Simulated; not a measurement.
## Al2CdS4 under a change: isotropic strain −2.25 %

The reference is Al2CdS4 (space group I-4, No. 82; a = 5.521 Å, c = 10.154 Å).

Now apply this change: an isotropic linear strain of −2.25 %, atoms relaxed at fixed cell.

Calculations: PBEsol (PAW, no SOC). Γ-centred 9×9×9 mesh, Fermi–Dirac width 0.05 eV.

The volume per atom drops by 1.46 Å³, from 22.11 Å³ to 20.65 Å³ and the space group stays I-4 (No. 82). The shortest interatomic distance falls by 0.0186 Å to 2.243 Å and the energy rises by 14 meV/atom. The pressure (mean of the normal stresses, compression positive) goes from zero to 32.0 kbar and the band gap rises by 0.194 eV, from 2.82 eV to 3.02 eV. The gap character goes from indirect, k = (0.222, -0.222, 1/3) in the run's primitive reciprocal basis → Γ to direct at Γ and the width of the top valence band goes up by 0.15 eV, from 0.46 eV to 0.61 eV. The electron mass goes from 0.36 mₑ along c, 0.23 mₑ across (at Γ) to 2.6 mₑ along c, 0.23 mₑ across (at Γ) and the valence-band top at Γ (three highest levels, from the VBM) is 0.00, 0.00, -0.14 eV. The valley order (the lowest conduction-band minima on the path, energy above the VBM, named in the base's zone) changes from Γ 2.82 eV; X (0, 0, 1/2) 3.51 eV; M (1/2, 1/2, 1/2) 3.59 eV to Γ 3.02 eV; M (1/2, 1/2, 1/2) 3.39 eV; X (0, 0, 1/2) 3.67 eV and the largest internal atomic displacement comes out as 0.078 Å.

Final structure:

```xyz
7
Lattice="-2.6985 2.6985 4.9627 2.6985 -2.6985 4.9627 2.6985 2.6985 -4.9627" Properties=species:S:1:pos:R:3 pbc="T T T"
Al     0.0000     0.0000     4.9627
Al     2.6985     0.0000     2.4813
Cd     0.0000     0.0000     0.0000
S      3.9773     1.4911     1.3918
S     -1.2788     1.2074     6.3544
S      1.4911     1.4198    -1.3918
S      1.2074     1.2788     3.5709
```

Cost of the whole job for the changed cell (relaxation, final SCF and bands): about 5 core-minutes (a rough figure).

Effective masses come from finite differences of ±0.01 Å⁻¹. No phonon test of stability was made.
